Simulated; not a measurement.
B2Te3 (model structure, started from the A-La2O3 type, P-3m1, No. 164, 5 atoms in the cell), treated with HSE06 (PAW).

Input:

Input:
```yaml
crystal:
  lattice:
    - [3.490604866, 0.0, 0.0]
    - [-1.745302433, 3.0229524886, 0.0]
    - [0.0, 0.0, 9.5576560205]
  atoms:
    - { symbol: B, position: [0.3333333333, 0.6666666667, 0.1825359054] }
    - { symbol: B, position: [0.6666666667, 0.3333333333, 0.8174640946] }
    - { symbol: Te, position: [0.0, 0.0, 0.0] }
    - { symbol: Te, position: [0.3333333333, 0.6666666667, 0.6895605206] }
    - { symbol: Te, position: [0.6666666667, 0.3333333333, 0.3104394794] }
basis:
  ecutwfc: 460
  ecutrho_ratio: 4
  xc_grid: 2
kpoints:
  mp_grid: { grid: [9, 9, 4] }
hamiltonian:
  xc: hse06
  dispersion: none
  pseudopotentials: { kind: paw }
scf:
  occupations: { method: fermi_dirac, width: 0.05 }
  convergence: { dr2_threshold: 0.0000000005 }
output:
  forces: true
  stress: true
  eigenvalues: true
```

How many irreducible k-points, plane waves at Γ does the program set up, and what pressure does the run end with?

43 irreducible k-points, 2229 plane waves at Γ; P = 0.96 GPa, so the cell is compressed on average and its volume would grow at this level.

Excerpt of the program's output:

```
WARN output.stress: scf.exx.energy_threshold = 1e-6 eV is looser than the 5e-8 eV advised for a stress under a hybrid functional (1e-8 eV for each atom of the …
Crystal: 5 atoms, lattice volume = 100.852 Å³
Basis set: ecut = 460 eV, 2229 PW (Γ), exchange–correlation on 50×50×144 points (8 copies of the dense FFT grid, shifted against one another)
Bands: 33, of which v1, the nominal top of the filled ones, is band 27 counted from 1 (26 counted from 0)
Symmetry: 12 space group operations
Space group: P-3m1 (ITA 164), of the structure as read, at distance tolerance 4.7e-5 Å
k-points: 43 of 324
SCF iter   1: F=—  HF=-21247.931212 eV  |F-HF|=—  |Δ(HF+E_count)|=         —  Δρ=3.50e-3  dr2=2.17e-2
SCF iter   2: F=—  HF=-21247.929620 eV  |F-HF|=—  |Δ(HF+E_count)|=   1.59e-3  Δρ=1.98e-3  dr2=8.24e-3
  ...
SCF 1 converged in 10 iterations: F = -21247.928756 eV  dr2 = 1.06e-10
Crystal: 5 atoms, lattice volume = 100.852 Å³
Initial density: handed on by an earlier stage of this run
Crystal: 5 atoms, lattice volume = 100.852 Å³
Crystal: 5 atoms, lattice volume = 100.852 Å³
SCF iter   1: F=—  HF=-21261.069837 eV  |F-HF|=—  |Δ(HF+E_count)|=         —  Δρ=6.94e-7  dr2=6.80e-10
SCF iter   2: F=-21261.069837 eV  HF=-21261.069837 eV  |F-HF|=6.18e-11  |Δ(HF+E_count)|=  6.55e-11  Δρ=2.66e-7  dr2=1.24e-10
SCF 4 converged in 2 iterations: F = -21261.069837 eV  dr2 = 1.24e-10
Free energy (F): -21261.069837 eV
Internal energy: -21261.055855 eV  (E = F + TS)
E sigma→0 (E₀):  -21261.062846 eV
Fermi energy:    11.200961 eV
--- Forces (eV/Å), atoms counted from 1 ---
  atom   1  B     -0.00000000     0.00000000     0.24238559
  atom   2  B     -0.00000000    -0.00000000    -0.24238559
  atom   3  Te     0.00000000     0.00000000     0.00000000
  atom   4  Te    -0.00000000    -0.00000000     0.28386378
  atom   5  Te    -0.00000000     0.00000000    -0.28386378
--- Stress (GPa, compression-positive) ---
        1.142523      -0.000000       0.000000
       -0.000000       1.142523      -0.000000
        0.000000      -0.000000       0.603964
  P = ⅓ Tr σ = 0.9630 GPa (9.630 kbar)
```

The PAW data were made under PBE.

Note: the run warned that the count of filled bands differs between k points. Note: PBE has no gap here, and HSE06 opens none on this mesh, where filled and empty bands overlap. Note: the relaxation could raise the start's symmetry but not lower it, so the cell can be a saddle point. Note: cell and atoms aren't relaxed at this level (largest force component 0.28 eV/Å, pressure 1.0 GPa). Note: the cell has widely spaced layers and the level no dispersion term, so their spacing and the moduli can rest on weak binding.

A model structure was made by putting elements into a prototype or built by hand; it is no filed structure, need not be a known phase, and can be a saddle point held by its symmetry.

The program is a first-principles code.
